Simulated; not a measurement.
LiH (rock salt), {110} plane, cut in the gap of 1.42 Å between HLi and HLi layers, slip along 1/2<110>. One fault in a tilted periodic cell of 10 layers (14.167 Å high, held); atoms relax along the normal alone, which with the held height raises the peaks somewhat. Slip vector 2.833 Å long. k-points: Γ-centred 7×9×2 mesh; occupations: Fermi-Dirac, 0.050 eV; spin polarisation not allowed. Spin-orbit coupling is left out.

Question: Estimate the shape of the fault-energy line (peak, inner minima, steepest slope) that PBE returns for this input.

Answer: 
* **highest fault energy on the line**: 380 mJ/m² at 0.50 of the slip
* **inner minima (faults that can rest on this line)**: none on the points computed
* **steepest rise (ideal shear stress of rigid slip, from neighbouring points)**: 4.5 GPa
* **pressure of the held cell at the peak**: 1.03 GPa
(fraction of slip, γ (mJ/m²)): (0.000, 0); (0.083, 53); (0.167, 160); (0.250, 257); (0.333, 326); (0.417, 367); (0.500, 380); (0.583, 367); (0.667, 326); (0.750, 257); (0.833, 160); (0.917, 53)
